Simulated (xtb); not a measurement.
xtb 6.7.1, GFN2-xTB: Mg(NMe2)(hfac)(dme), 40 atoms. The geometry is a generated start, not checked to be a minimum at this level.

```
Quantity                                                                                                        Value
------------------------  -------------------------------------------------------------------------------------------
method                                                                                                       GFN2-xTB
--acc                                                                                                     1 (default)
--etemp (K)                                                                                             300 (default)
detailed input (--input)  none: ANC optimiser, Lindh (1995) Hessian, microcycle=20, maxdispl=1.0, hlow=0.01 (default)
basis functions                                                                                                   115
valence electrons                                                                                                 134
```

The structure is relaxed from this start with --opt LEVEL for the levels crude, sloppy, loose, lax, normal, tight, vtight, extreme, once each. Up to the end of the extreme run atoms move by at most 1.3 Å along an axis.

What is the loosest level that ends within 5 meV of the extreme run, and how many cycles does it take?

normal: 39 cycles against 65, ending 0.32 meV above.

| level | cycles | energy above the extreme run (meV) | gradient norm (eV/Å) |
|---|---|---|---|
| crude | 1 | 50 | 0.12 |
| sloppy | 1 | 50 | 0.12 |
| loose | 1 | 50 | 0.12 |
| lax | 1 | 50 | 0.12 |
| normal | 39 | 0.32 | 0.034 |
| tight | 44 | 0.092 | 0.011 |
| vtight | 53 | 0.023 | 0.0027 |
| extreme | 65 | — | 0.0012 |
